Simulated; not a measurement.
# W vacancy + Mo on the W site in bcc W

Level of theory: PBE, PAW (plane waves to 420 eV). Cell and caveats: 54-site cell; 4×4×4 shifted k-points; start: the W site; W 2.76 Å away; no spin–orbit coupling; energies good to tenths of an eV; the relaxation kept the symmetry of the starting site; relaxed from one start, so a lower configuration may exist.

Neighbours after relaxation, in Å: of the emptied site: W 2.73, W 2.73, W 2.73, Mo 2.73, W 2.73, W 2.74, W 2.74, W 2.74 (the shell may go on); of the Mo atom: W 2.73, W 2.73, W 2.73, W 2.76, W 2.76, W 2.76, W 2.77.

Formation energies E_f are those of the neutral cell. Chemical conditions: host crystal and elements as references (Δμ(W) = 0.00 eV, Δμ(Mo) = 0.00 eV; Mo taken from its element, since no compound that bounds it was computed at this level; only phases computed here count, gases as isolated molecules at 0 K). Reference phases: Mo: bcc Mo, W: bcc W.

```json
[
 {"charge": "0", "moment (μB)": "not spin-polarised", "point group": "C3v", "largest move off a lattice site (Å)": "0.03", "E_f, host crystal and elements as references (eV)": "3.08"}
]
```

Point groups are those of the whole cell at tolerances of 0.03 and 0.1 Å ("near" where only the looser one holds); none is given for unsettled states.

All states together cost about 50 core-minutes (a rough figure).
